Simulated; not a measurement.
**Effect of uniaxial strain ε_zz = −5.21 % on CsPbBr3**

The reference is CsPbBr3 in the cubic perovskite structure (space group Pm-3m, No. 221; a = 6.0028 Å). Axes: x, y, z lie along the cube axes.

Modification: the cell is compressed by 5.21 % along z with no lateral relaxation, atoms relaxed at fixed cell.

Level of theory: PBE (PAW, spin-orbit coupling left out). Settings: 6×6×6 k-points, 0.05 eV Fermi–Dirac smearing.

```csv
quantity,base,changed,shift
volume per atom,43.26 Å³,41.01 Å³,-2.25 Å³
space group,Pm-3m (No. 221),P4/mmm (No. 123),–
energy relative to the base (free energy F),0 meV/atom,+19 meV/atom,+19 meV/atom
band gap,1.78 eV,1.42 eV,-0.36 eV
gap character,–,direct at A,–
hole mass,0.18 mₑ (at R),"0.11 mₑ along z, 0.17 mₑ across (at R)",–
"stress (xx, yy, zz, yz, xz, xy; compression positive)",–,"(0.39, 0.39, 3.06, 0.00, 0.00, 0.00) GPa",–
```

Cost of the whole job for the changed cell (relaxation, final SCF and bands): roughly 80 core-seconds.

With Pb present, leaving out spin-orbit coupling can change the band edges. Effective masses come from finite differences of ±0.01 Å⁻¹. No phonon test of stability was made. Many cubic perovskites are stable only at high temperature; tilts and polar distortions were not tested. This is not the structure that CsPbBr3 has at room temperature and ambient pressure. k-point labels follow each cell's own Brillouin zone.
